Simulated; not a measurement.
The parent structure is Ga2O3 in the corundum structure (space group R-3c, No. 167; a = 4.9499 Å, c = 13.3058 Å (hexagonal axes)).

Structures relaxed with LDA, PAW, 420 eV (spin-orbit coupling left out).

Base:

Simulated powder pattern, Mo Kα, λ = 0.71073 Å (kinematic, ideal powder, no thermal factors, no anomalous dispersion; the 14 strongest lines at most, above 2 %, up to 2θ = 40°):

| 2θ (°) | I/Imax (%) | hkl |
|---|---|---|
| 11.32 | 25 | (012) |
| 15.54 | 100 | (104) |
| 16.51 | 84 | (110) |
| 18.93 | 12 | (113) |
| 22.75 | 44 | (024) |
| 24.85 | 49 | (116) |
| 26.50 | 11 | (018) |
| 28.24 | 42 | (214) |
| 28.80 | 37 | (300) |
| 32.48 | 15 | (1 0 10) |
| 33.38 | 12 | (220) |
| 36.64 | 8.3 | (0 2 10) |
| 37.01 | 14 | (134) |
| 38.40 | 10 | (226) |

It is then changed as follows: an isotropic linear strain of +1.50 %; the atoms relax in the strained cell.

**Question.** Where do the lines fall after the change?

**Answer.** 
Simulated powder pattern, Mo Kα, λ = 0.71073 Å (kinematic, ideal powder, no thermal factors, no anomalous dispersion; the 14 strongest lines at most, above 2 %, up to 2θ = 40°):

| 2θ (°) | I/Imax (%) | hkl |
|---|---|---|
| 11.15 | 25 | (012) |
| 15.31 | 100 | (104) |
| 16.26 | 84 | (110) |
| 18.65 | 12 | (113) |
| 22.41 | 44 | (024) |
| 24.48 | 49 | (116) |
| 26.10 | 11 | (018) |
| 27.82 | 43 | (214) |
| 28.37 | 37 | (300) |
| 31.99 | 15 | (1 0 10) |
| 32.87 | 12 | (220) |
| 36.45 | 14 | (134) |
| 37.81 | 11 | (226) |
| 39.81 | 12 | (2 1 10) |

The indices refer to the base's conventional cell; one index is shown for lines that coincide.

No phonon test of stability was made.
